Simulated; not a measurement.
Input and output of a zone-centre phonon calculation for PbS (R3m, 2 atoms in the cell).

Computed with LDA (PW92), default PAW files made with PBE (plane waves).

```
PbS
1.0
    2.11900     1.22340     3.46227
   -2.11900     1.22340     3.46227
    0.00000    -2.44681     3.46227
Pb S
1 1
Cartesian
  0.00000   0.00000  10.18500
  0.00000   0.00000   4.93412
```

Reference input (self-consistent single point, DFT, LDA (PW92), plane waves, default PAW files made with PBE): basis.ecutwfc = 420 eV; kpoints.mp_grid.grid = 7 7 7; hamiltonian.xc = lda; hamiltonian.pseudopotentials = {kind: paw} (the program's default PAW files); scf.occupations.method = fermi_dirac; scf.occupations.width = 0.05 eV. This run's input differs from it in these lines:

```diff
@@ -20,8 +20,7 @@
   occupations:
-    method: fermi_dirac
-    width: 0.05
-output:
-  forces: true
-  eigenvalues: true
-  stress: true
+    method: fixed
+phonons:
+  method: dfpt
+  dielectric: true
+  rigid_motions: translations
```

Output, abridged:

```
SCF iter   1: F=—  HF=-12472.911579 eV  |F-HF|=—  |Δ(HF+E_count)|=         —  Δρ=5.57e-3  dr2=2.41e-2  ethr=1.77e-3  ⟨swp⟩=4.9  Hψ=6848  notcnv=0  defer=171
all-band conjugate gradients solve this SCF's bands
preconditioner: auto → none
SCF iter   2: F=—  HF=-12472.903813 eV  |F-HF|=—  |Δ(HF+E_count)|=   7.77e-3  Δρ=2.72e-3  dr2=4.29e-3  ethr=1.20e-4  ⟨swp⟩=2.2  Hψ=2675  notcnv=0  defer=190
   [... lines left out ...]
SCF iter   5: F=—  HF=-12472.902392 eV  |F-HF|=—  |Δ(HF+E_count)|=   9.50e-6  Δρ=4.37e-5  dr2=8.22e-7  ethr=1.77e-7  ⟨swp⟩=1.0  Hψ=1400  notcnv=0  defer=20
SCF iter   6: F=—  HF=-12472.902390 eV  |F-HF|=—  |Δ(HF+E_count)|=   1.29e-6  Δρ=7.09e-6  dr2=1.67e-8  ethr=4.11e-9  ⟨swp⟩=2.9  Hψ=2423  notcnv=0  defer=4
SCF iter   7: F=—  HF=-12472.902390 eV  |F-HF|=—  |Δ(HF+E_count)|=  2.00e-10  Δρ=1.52e-6  dr2=1.25e-9  ethr=8.34e-11  ⟨swp⟩=2.0  Hψ=2395  notcnv=0  defer=4
SCF iter   8: F=-12472.902390 eV  HF=-12472.902390 eV  |F-HF|=5.28e-11  |Δ(HF+E_count)|=  3.40e-10  Δρ=5.15e-7  dr2=9.12e-11  ethr=1.00e-12  ⟨swp⟩=8.6  Hψ=9276  notcnv=0
SCF 1 converged in 8 iterations: F = -12472.902390 eV  dr2 = 9.12e-11
DFPT response loops at Γ: preconditioner auto → none (the input reference at scf.mixing.eps_inf says where Resta's filter doesn't serve); β = 0.50 …
── the response to a field inside a basis, on 12×12×12 k-points: an SCF that follows is theirs, and a resumed run solves both again ──
Crystal: 2 atoms, lattice volume = 53.853 Å³
Bands: 11, of which v1, the nominal top of the filled ones, is band 10 counted from 1 (9 counted from 0)
k-points: 182
Initial density: handed on by an earlier stage of this run
Initial wavefunctions: pseudopotential atomic-orbital guess (no wavefunctions were taken with the density)
Eigensolver: Dense (182 Hₖ)
   [... lines left out ...]
WARN: field response: inside a basis, on 12×12×12 points, no mesh in reach settles it …
WARN: field response: ε∞ stands inside a basis, on 12×12×12 points …
Free energy (F): -12472.902390 eV
Fermi energy:    7.336923 eV
   [... lines left out ...]
  optical modes at Γ + LO–TO along q̂ = [0.0000, 1.0000, 0.0000]:
      ω (cm⁻¹)  modes    IR ((D/Å)²/amu)
        -33.89      1            16.5271
        -24.42      1            16.5258
        188.73      1            16.5271
  optical modes at Γ + LO–TO along q̂ = [0.0000, 0.0000, 1.0000]:
      ω (cm⁻¹)  modes    IR ((D/Å)²/amu)
        -33.89      2            33.0543
        191.07      1            16.5258
```

The run took 12 SCF iterations in all, over two SCFs (8 in the first).

Summary of the result:
Free energy E − TS (on the zero of these files): -12472.9024 eV
Top of the valence band (on the code's own zero): 7.34 eV
Gap on the 7×7×7 mesh, which misses the L point, where rocksalt PbS has its band edges (so the true gap at this level is smaller): 0.92 eV
Zone-centre frequencies (cm⁻¹; negative means imaginary): -34, -34, -24, 0, 0, 0
ε∞ at this k-point mesh, which may be far from converged in small-gap cells (xx, yy, zz): 17.8, 17.8, 17.6
Born charges at this mesh (mean of the diagonal, e): Pb 4.46, S -4.46

The starting cell comes from a database of computed structures (which also holds hypothetical and non-ambient phases and stackings), without a prior relaxation at this level. It is rocksalt PbS with the atoms slightly off their symmetric sites, and at this level the cell is stretched (pressure about -4.2 GPa). Stretching softens the optical modes, so the imaginary frequencies don't show that PbS is unstable at its equilibrium volume. Its lattice was rescaled by up to half a per cent. Spin-orbit coupling is off. The frequencies listed for the zone centre hold no LO-TO term.

Cost on one core of a shared machine: roughly 2 min.

Keys are those of the program.
